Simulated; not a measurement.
Surface energy of the (210) surface of fcc La in its 1x1 cell, outermost plane spacing 1.18 Å in the ideal cut, worked from total energies, which count from the potentials' own zero.

The numbers are results of RPBE, at the PBE geometry (plane waves to 420 eV, PAW), not measurements.

Set-up: 10 atoms, 10.6 Å thick at the start; mesh 8x7x1; 0.1 eV smearing; dipole correction on; single point; on the structure that PBE left under its start's symmetry; no spin, no spin-orbit, no U.

```
quantity                                             value
------------------------------------------  --------------
slab, La10                                  -62594.4472 eV
bulk cell, La, on the slab's in-plane mesh   -6259.7427 eV
area of one face                                 31.230 Å²
```

Q: What surface energy follows, as the mean over the slab's two faces?

A: the slab holds N = 10 bulk cells, so E(slab) − N·E(bulk) = 2.979 eV. Divided by 2A = 62.46 Å² this is 47.7 meV/Å², and with 1 eV/Å² = 16.02 J/m², γ = 0.76 J/m².
